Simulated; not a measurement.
We consider B20 (FeSi-type) MnSi, described by LDA (plane waves, PAW).

Settings: plane-wave cutoff 520 eV, 14×14×14 k mesh, Fermi–Dirac smearing of 0.017 eV width, spin-polarised and started from parallel moments of 0.6 μB on Mn, scalar-relativistic PAW data made under PBE.

Computed at the level's own relaxed cell.

Elastic tensor (GPa, Voigt notation, ions relaxed):

```
  419.7   133.4   133.4     0.0     0.0     0.0
  133.4   419.7   133.4     0.0     0.0     0.0
  133.4   133.4   419.7     0.0     0.0     0.0
    0.0     0.0     0.0   163.7     0.0     0.0
    0.0     0.0     0.0     0.0   163.7     0.0
    0.0     0.0     0.0     0.0     0.0   163.7
```

Question: Work out the Voigt, Reuss and Hill averages of the bulk and shear moduli, Young's modulus and Poisson's ratio from the printed constants.

Answer: K_V = [C11 + C22 + C33 + 2(C12 + C13 + C23)]/9 = [1259.1 + 2 × 400.2]/9 = 228.8 GPa. G_V = [1259.1 − 400.2 + 3 × 491.1]/15 = 155.5 GPa. From the compliances S = C⁻¹, K_R = 228.8 and G_R = 154.8 GPa. Hill means: K = 228.8, G = 155.2 GPa. E = 9KG/(3K + G) = 380 GPa, ν = (3K − 2G)/(6K + 2G) = 0.22, K/G = 1.47.

Note: the collinear magnetic order is the start's and need not be the measured one.

Computed values are for the static lattice.
